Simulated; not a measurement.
**Unnamed-code run on Ba3Bi2 (Pm-3m, 5 atoms in the cell): self-consistent single point**

Method of the run: LDA (PW92), PAW files made with PBE (plane waves; the unnamed code).

Input:

Unnamed-code input:
```yaml
crystal:
  lattice:
    - [6.46279400, 0.00000000, 0.00000000]
    - [0.00000000, 6.46279400, 0.00000000]
    - [0.00000000, 0.00000000, 6.46279400]
  atoms:
    - { symbol: Ba, position: [0.00000000, 0.50000000, 0.50000000] }
    - { symbol: Ba, position: [0.50000000, 0.00000000, 0.50000000] }
    - { symbol: Ba, position: [0.50000000, 0.50000000, 0.00000000] }
    - { symbol: Bi, position: [0.00000000, 0.00000000, 0.00000000] }
    - { symbol: Bi, position: [0.50000000, 0.50000000, 0.50000000] }
kpoints:
  mp_grid:
    grid: [5, 5, 5]
hamiltonian:
  xc: lda
  pseudopotentials:
    paw: { folder: ./paw }
    kind: paw
scf:
  occupations:
    method: fermi_dirac
    width: 0.05
output:
  forces: true
  eigenvalues: true
  stress: true
```

Output, abridged:

```
WARN basis.ecutwfc = 420 eV, the default
WARN dft: RAYON_NUM_THREADS=1 ignored (pool sized by the plan → 1); use --threads N
Pseudopotentials: kind: paw
Pseudopotential: Ba, paw, valence charge 10
Pseudopotential: Bi, paw, valence charge 15
Crystal: 5 atoms, lattice volume = 269.936 Å³
Basis set: ecut = 420 eV, 5257 PW (Γ)
Bands: 36, of which v1, the nominal top of the filled ones, is band 30 counted from 1 (29 counted from 0)
Symmetry: 48 space group operations
Space group: Pm-3m (ITA 221), of the structure as read, at distance tolerance 6.5e-5 Å
k-points: 10 of 125
PAW frozen core: Ba, regenerated for the run's functional, and the local potential with it
PAW frozen core: Bi, regenerated for the run's functional, and the local potential with it
Initial density: superposition of atomic densities (chi_scale 0.1, normalization cell, long waves kept (reshape's long-wave potential 0.00 eV rms))
Initial wavefunctions: pseudopotential atomic-orbital guess
Eigensolver: davidson
Functional: x = slater, c = lda
SCF iter   1: F=—  HF=-41520.127213 eV  |F-HF|=—  |Δ(HF+E_count)|=         —  Δρ=3.25e-2  dr2=1.16e1  ethr=3.10e-3  ⟨swp⟩=9.9  Hψ=2000  notcnv=0
all-band conjugate gradients solve this SCF's bands
preconditioner: auto → Resta (q_TF=auto, 2.123 Å⁻¹)
SCF iter   2: F=—  HF=-41517.623731 eV  |F-HF|=—  |Δ(HF+E_count)|=    2.50e0  Δρ=1.21e-2  dr2=1.00e0  ethr=3.10e-3  ⟨swp⟩=9.7  Hψ=3241  notcnv=0  defer=1
automatic band count: the SCF goes on with 42 bands, as 36 were too few: the levels above may hold too much charge
SCF iter   3: F=—  HF=-41517.385093 eV  |F-HF|=—  |Δ(HF+E_count)|=   2.39e-1  Δρ=5.40e-3  dr2=1.90e-1  ethr=1.67e-3  ⟨swp⟩=3.7  Hψ=832  notcnv=0  defer=26
SCF iter   4: F=—  HF=-41517.339428 eV  |F-HF|=—  |Δ(HF+E_count)|=   4.57e-2  Δρ=1.21e-3  dr2=8.34e-3  ethr=3.16e-4  ⟨swp⟩=3.0  Hψ=700  notcnv=0  defer=26
SCF iter   5: F=—  HF=-41517.339587 eV  |F-HF|=—  |Δ(HF+E_count)|=   1.58e-4  Δρ=3.97e-4  dr2=7.68e-4  ethr=1.39e-5  ⟨swp⟩=2.0  Hψ=559  notcnv=0  defer=26
SCF iter   6: F=—  HF=-41517.339679 eV  |F-HF|=—  |Δ(HF+E_count)|=   9.19e-5  Δρ=1.36e-4  dr2=1.28e-4  ethr=1.28e-6  ⟨swp⟩=2.0  Hψ=647  notcnv=0  defer=26
SCF iter   7: F=—  HF=-41517.339689 eV  |F-HF|=—  |Δ(HF+E_count)|=   1.03e-5  Δρ=3.62e-5  dr2=7.15e-6  ethr=2.14e-7  ⟨swp⟩=2.0  Hψ=642  notcnv=0  defer=26
SCF iter   8: F=—  HF=-41517.339651 eV  |F-HF|=—  |Δ(HF+E_count)|=   3.78e-5  Δρ=6.80e-6  dr2=2.68e-7  ethr=1.19e-8  ⟨swp⟩=2.0  Hψ=429  notcnv=0  defer=26
SCF iter   9: F=-41517.339651 eV  HF=-41517.339651 eV  |F-HF|=3.58e-8  |Δ(HF+E_count)|=   5.46e-8  Δρ=2.47e-6  dr2=4.53e-8  ethr=1.67e-10  ⟨swp⟩=12.2  Hψ=1834  notcnv=0
SCF 1 converged in 9 iterations: F = -41517.339651 eV  dr2 = 4.53e-8
SCF converged after 9 iterations
Free energy (F): -41517.339651 eV
Harris-Foulkes:  -41517.339651 eV  (|F-HF|=3.58e-8)
Internal energy: -41517.337802 eV  (E = F + TS)
E sigma→0 (E₀):  -41517.338727 eV
Entropy (-TS):   -0.001849 eV (-0.370 meV/atom)
Fermi energy:    5.924501 eV
--- Per-component energies (eV) ---
  E_band       = -556.776450
  E_kinetic    = 989.024996
  E_local      = -4919.903063  (includes V_loc(G=0)·N_el)
  E_nonlocal   = 1112.827799
  E_hartree    = 1819.522839
  E_xc         = -886.079083
  E_vxc        = -642.608812  (∫ρ·V_xc dr)
  E_paw        = -35791.277663  (= ΣΔE_a)
  E_vpaw       = -735.164265  (= ΣTr[D̂ρ^β])
  E_aug_tail   = 0.000418  (compensation charges beyond the density's cutoff)
  E_ewald      = -3842.291963
  E_core_change = 0.837917  (= ΣΔE_core)
  E_smearing   = -0.001849  (= −TS)
  E_closure    = -0.000000  (closes the sum)
  Σ components = -41517.339651   (vs F -41517.339651, Δ=0.00e0)
--- Forces (eV/Å), atoms counted from 1 ---
  atom   1  Ba     0.00000000     0.00000000     0.00000000
   [... zero for the other atoms too ...]
  max |Σ_I F_I| component: 7.08e-29 eV/Å
--- Stress (GPa, compression-positive) ---
       -0.648011       0.000000       0.000000
       -0.000000      -0.648011       0.000000
        0.000000      -0.000000      -0.648011
  P = ⅓ Tr σ = -0.6480 GPa (-6.480 kbar)
  The stress holds the Pulay correction. Without it, at fixed plane waves, as pw.x and ABINIT print it: P = -0.6577 GPa
--- Band table (eV; the first three rows and the last of 10) ---
  k-point 0: bands = ["-22.8028", "-22.7708", "-22.7708", "-15.9423", "-15.9423", "-15.8891", "-15.8891", "-15.8891", "-15.7220", "-15.7220", "-15.7220", "-15.7212", "-15.7212", "-8.1316", "-8.1316", "-8.1316", "-7.8970", "-7.8970", "-7.8970", [...]
  k-point 1: bands = ["-22.7998", "-22.7726", "-22.7708", "-15.9492", "-15.9423", "-15.8893", "-15.8893", "-15.8891", "-15.7220", "-15.7220", "-15.7220", "-15.7212", "-15.7212", "-8.1391", "-8.1176", "-8.1176", "-7.9011", "-7.9011", "-7.8983", [...]
  k-point 2: bands = ["-22.7936", "-22.7769", "-22.7708", "-15.9603", "-15.9423", "-15.8896", "-15.8896", "-15.8891", "-15.7220", "-15.7220", "-15.7220", "-15.7212", "-15.7211", "-8.1542", "-8.0909", "-8.0909", "-7.9434", "-7.9134", "-7.9134", [...]
  k-point 9: bands = ["-22.7803", "-22.7772", "-22.7772", "-15.9690", "-15.9690", "-15.8900", "-15.8900", "-15.8900", "-15.7220", "-15.7220", "-15.7220", "-15.7211", "-15.7211", "-8.6801", "-8.0179", "-8.0143", "-8.0143", "-7.8281", "-7.8281", [...]
```

The run converged in 9 iterations.

The starting cell comes from a database of computed structures (which also holds hypothetical and non-ambient phases and stackings), without a prior relaxation at this level. Its lattice was rescaled by a random factor within 2.5 % of one. Spin-orbit coupling is off. The unnamed code's pressure includes its estimate of the finite-basis (Pulay) stress.
